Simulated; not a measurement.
Electronic density of states of amorphous germanium oxide (Ge20O40), density 3.38 g/cm³, on a 2×2×2 Γ-centred mesh with a Gaussian width of 0.1 eV; energies count from the Fermi level, whose place inside the gap is arbitrary. Cell and mesh are small, so fine structure isn't converged. Calculation: PBE, scalar-relativistic without spin-orbit coupling (plane waves to 420 eV, PAW). Sampling: a 2×2×2 Γ-centred mesh; Fermi-Dirac width 0.02 eV; no spin polarisation. At PBE the levels at the filled edge of the gap are localised (band-tail or defect states), and the nearest spread-out levels lie 2.6 eV apart at the zone centre.

The cell was made by melting and quenching with the CHGNet potential and then relaxed with DFT. O atoms were pushed apart under 1.9 Å during the dynamics, to hinder bonds among them. The hot cell started wider than the set density and was brought back towards it in steps. It is the lowest in DFT energy of 2 quenches. It is a model cell: composition and starting density were chosen by hand, and all elements were melted together. No dispersion term was used. A short ab initio anneal came between quench and relaxation. Its density started from a set value of 3.51 and ended at 3.38 g/cm³. The quench (nominally 170 K/ps over its main leg) was far faster than any real one, so the model tends to hold more defects than a real film. A cell of this size samples the disorder only roughly. The volume was free in the relaxation, at fixed shape. Stress components on the final sampling reach 1.1 GPa.

```csv
E - EF (eV),states/(eV atom)
-12.00,0.00
-11.90,0.00
-11.80,0.00
-11.70,0.00
-11.60,0.00
-11.50,0.00
-11.40,0.00
-11.30,0.00
-11.20,0.00
-11.10,0.00
-11.00,0.00
-10.90,0.03
-10.80,0.10
-10.70,0.11
-10.60,0.14
-10.50,0.21
-10.40,0.20
-10.30,0.23
-10.20,0.19
-10.10,0.08
-10.00,0.10
-9.90,0.12
-9.80,0.13
-9.70,0.18
-9.60,0.20
-9.50,0.16
-9.40,0.17
-9.30,0.23
-9.20,0.22
-9.10,0.27
-9.00,0.27
-8.90,0.20
-8.80,0.19
-8.70,0.18
-8.60,0.14
-8.50,0.16
-8.40,0.15
-8.30,0.09
-8.20,0.10
-8.10,0.13
-8.00,0.16
-7.90,0.17
-7.80,0.17
-7.70,0.12
-7.60,0.10
-7.50,0.18
-7.40,0.21
-7.30,0.17
-7.20,0.23
-7.10,0.26
-7.00,0.19
-6.90,0.21
-6.80,0.32
-6.70,0.26
-6.60,0.32
-6.50,0.46
-6.40,0.48
-6.30,0.50
-6.20,0.50
-6.10,0.45
-6.00,0.40
-5.90,0.48
-5.80,0.54
-5.70,0.46
-5.60,0.35
-5.50,0.36
-5.40,0.43
-5.30,0.38
-5.20,0.27
-5.10,0.27
-5.00,0.31
-4.90,0.35
-4.80,0.41
-4.70,0.45
-4.60,0.38
-4.50,0.35
-4.40,0.37
-4.30,0.48
-4.20,0.52
-4.10,0.56
-4.00,0.59
-3.90,0.63
-3.80,0.69
-3.70,0.75
-3.60,0.78
-3.50,0.75
-3.40,0.84
-3.30,0.97
-3.20,0.99
-3.10,1.00
-3.00,1.06
-2.90,1.11
-2.80,1.20
-2.70,1.16
-2.60,1.03
-2.50,1.01
-2.40,1.03
-2.30,1.06
-2.20,1.00
-2.10,0.85
-2.00,0.65
-1.90,0.58
-1.80,0.44
-1.70,0.31
-1.60,0.30
-1.50,0.24
-1.40,0.07
-1.30,0.03
-1.20,0.13
-1.10,0.16
-1.00,0.13
-0.90,0.17
-0.80,0.05
-0.70,0.00
-0.60,0.00
-0.50,0.00
-0.40,0.00
-0.30,0.00
-0.20,0.00
-0.10,0.00
0.00,0.00
0.10,0.00
0.20,0.00
0.30,0.00
0.40,0.00
0.50,0.00
0.60,0.00
0.70,0.00
0.80,0.01
0.90,0.02
1.00,0.01
1.10,0.02
1.20,0.03
1.30,0.06
1.40,0.06
1.50,0.04
1.60,0.04
1.70,0.06
1.80,0.07
1.90,0.06
2.00,0.08
2.10,0.06
2.20,0.05
2.30,0.07
2.40,0.11
2.50,0.17
2.60,0.19
2.70,0.17
2.80,0.19
2.90,0.22
3.00,0.18
3.10,0.15
3.20,0.13
3.30,0.17
3.40,0.18
3.50,0.14
3.60,0.18
3.70,0.20
3.80,0.16
3.90,0.19
4.00,0.22
4.10,0.20
4.20,0.15
4.30,0.15
4.40,0.23
4.50,0.21
4.60,0.24
4.70,0.25
4.80,0.24
4.90,0.28
5.00,0.24
5.10,0.25
5.20,0.26
5.30,0.22
5.40,0.18
5.50,0.23
5.60,0.31
5.70,0.26
5.80,0.22
5.90,0.34
6.00,0.37
6.10,0.35
6.20,0.37
6.30,0.42
6.40,0.48
6.50,0.41
6.60,0.40
6.70,0.48
6.80,0.56
6.90,0.62
```

The level gap on this mesh is 1.79 eV; the broadening fills part of it in the curve.
